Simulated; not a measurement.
## A F vacancy (surface) in a 2x2 cell of the 1x1 (111) surface of fluorite (cut with top plane F)

Method: HSE06, at the PBE geometry and the start's symmetry (plane waves to 420 eV, PAW).

Model: 35-atom slab, 8.0 Å thick at the start (thin: gaps and levels are the slab's own), 3x3x1 mesh, Fermi-Dirac 0.01 eV, dipole correction, single point; on the structure that PBE left under its start's symmetry; spin-polarised from one start with parallel moments (other orders not tried), ending with about 1.0 μB a cell; orders that need a larger cell were not tried, no spin-orbit, no U. The program's check for a lower electronic state was not made.

```json
{
  "formation energy against ½ F2(g) at the same level": "627 kJ/mol",
  "gap_of_the_slab_on_its_k_mesh": "1.20 eV",
  "highest_filled_level_below_the_top_vacuum_level": "3.30 eV",
  "change_of_the_step_from_the_bottom_to_the_top_vacuum_level_against_the_clean_slab": "0.72 eV",
  "magnetic_moment_of_the_cell": "1.00 μB"
}
```
